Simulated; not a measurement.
Start of a relaxation of (AlSb)4/(InAs)5 zinc blende (111) superlattice on AlSb:

```
CELL_PARAMETERS angstrom
      4.40196     0.00000     0.00000
     -2.20098     3.81221     0.00000
      0.00000     0.00000    32.14669
ATOMIC_POSITIONS crystal
  Al 0.00000 0.00000 0.00000
  Sb 0.00000 0.00000 0.08384
  Al 0.33333 0.66667 0.11179
  Sb 0.33333 0.66667 0.19563
  Al 0.66667 0.33333 0.22358
  Sb 0.66667 0.33333 0.30742
  Al 0.00000 0.00000 0.33537
  Sb 0.00000 0.00000 0.41921
  In 0.33333 0.66667 0.44700
  As 0.33333 0.66667 0.52993
  In 0.66667 0.33333 0.55757
  As 0.66667 0.33333 0.64050
  In 0.00000 0.00000 0.66814
  As 0.00000 0.00000 0.75107
  In 0.33333 0.66667 0.77871
  As 0.33333 0.66667 0.86164
  In 0.66667 0.33333 0.88928
  As 0.66667 0.33333 0.97221
```

Method: PBE (plane waves to 420 eV, PAW). Spin–orbit coupling is left out. Its k-point mesh 9×9×1, Fermi–Dirac width 0.01 eV.

Held fixed: cell quantities a, b, angles; free forces relaxed under 0.02 eV/Å.

What does it relax into, and how much energy is released?

The energy falls by 0.216 eV, and the end has space group P3m1, which the start had and the run cannot lower.

```
CELL_PARAMETERS angstrom
      4.40196     0.00000     0.00000
     -2.20098     3.81221     0.00000
      0.00000     0.00000    32.20107
ATOMIC_POSITIONS crystal
  Al 0.00000 0.00000 0.99678
  Sb 0.00000 0.00000 0.08062
  Al 0.33333 0.66667 0.10843
  Sb 0.33333 0.66667 0.19217
  Al 0.66667 0.33333 0.22002
  Sb 0.66667 0.33333 0.30381
  Al 0.00000 0.00000 0.33165
  Sb 0.00000 0.00000 0.41491
  In 0.33333 0.66667 0.45025
  As 0.33333 0.66667 0.53288
  In 0.66667 0.33333 0.56023
  As 0.66667 0.33333 0.64338
  In 0.00000 0.00000 0.67077
  As 0.00000 0.00000 0.75393
  In 0.33333 0.66667 0.78124
  As 0.33333 0.66667 0.86441
  In 0.66667 0.33333 0.89183
  As 0.66667 0.33333 0.97558
```
